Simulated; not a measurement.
Consider GaP in the zinc blende structure (space group F-43m, No. 216; a = 5.4390 Å).

The change: full substitution Ga → In, then cell and atoms are relaxed.

Levels (PAW, earlier PAW set): PBEsol (420 eV, no SOC); PBEsol+SOC (420 eV, noncollinear with spin-orbit coupling).

The values below are for the resulting zinc blende InP, relaxed with PBEsol (a = 5.879 Å).

- PBEsol band gap = 0.57 eV
- PBEsol valence-band top at Γ = 0.00, 0.00, 0.00 eV
- PBEsol width of the top valence band = 2.92 eV

With PBEsol+SOC at the same geometry, the band gap drops by 0.03 eV to 0.54 eV; the valence-band top at Γ (three highest Kramers pairs, from the VBM) becomes 0.00, 0.00, -0.10 eV (PBEsol: 0.00, 0.00, 0.00 eV); the width of the top valence band falls by 0.03 eV, from 2.92 eV to 2.89 eV. The threefold valence maximum splits by Δso ≈ 0.10 eV.

Single points use the geometry relaxed with PBEsol. The spin-orbit shifts are approximate. No phonon test of stability was made.
